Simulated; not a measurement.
## Point defect Sb_Si in alpha quartz

Method: PBE, PAW (plane waves to 420 eV). A supercell of 243 sites (3×3×3 repeats of a cell of 9 atoms) was used; the energies come from a Γ-point sampling of its zone. Site at the start: the Si site. Charged cells carry a point-charge image correction with potential alignment at far atoms. Dielectric constants: PBE linear response of the host. Host gap at this level: 5.68 eV. Finite-size and sampling errors can reach tenths of an eV here. PBE underestimates the host's gap, which shifts levels and can delocalise carriers. Spin–orbit coupling is left out, which can matter for levels with Sb character. Each state is the lowest found from its start.

Formation energies E_f are given with the Fermi level at the valence-band maximum. Chemical conditions: O-rich (Δμ(Si) = -8.33 eV, Δμ(Sb) = -3.92 eV, bounded by SbO2 (C2/c); only phases computed here count, gases as isolated molecules at 0 K). Reference phases: Sb: rhombohedral Sb, Si: silicon.

Charges with a result: +1, 0, −1. Others weren't obtained, and one of them could lie lower, also by skipping a charge.

```
charge         moment (μB)  point group  largest move off a lattice site (Å)  image correction with alignment (eV)  E_f, O-rich (eV)
------  ------------------  -----------  -----------------------------------  ------------------------------------  ----------------
+1      not spin-polarised           C2                                 0.33                                  0.36              0.05
0                      1.0           C1                                 0.71                                  0.00              2.16
−1      not spin-polarised           C1                                 1.03                                  0.21              5.03
```

Point groups are those of the whole cell at tolerances of 0.03 and 0.1 Å ("near" where only the looser one holds); none is given for unsettled states.

Transition levels above the valence-band maximum: ε(+1/0) = 2.11 eV; ε(0/−1) = 2.87 eV. On the lower envelope of the bound states, inside the gap: (+1/0) at 2.11 eV; (0/−1) at 2.87 eV.

Flagged in the runs: a host whose relaxation on this sampling wasn't shown to rest, a strain field that reaches the edge of the cell, zone-centre sampling.

All states together cost about 3 core-hours (a rough figure).
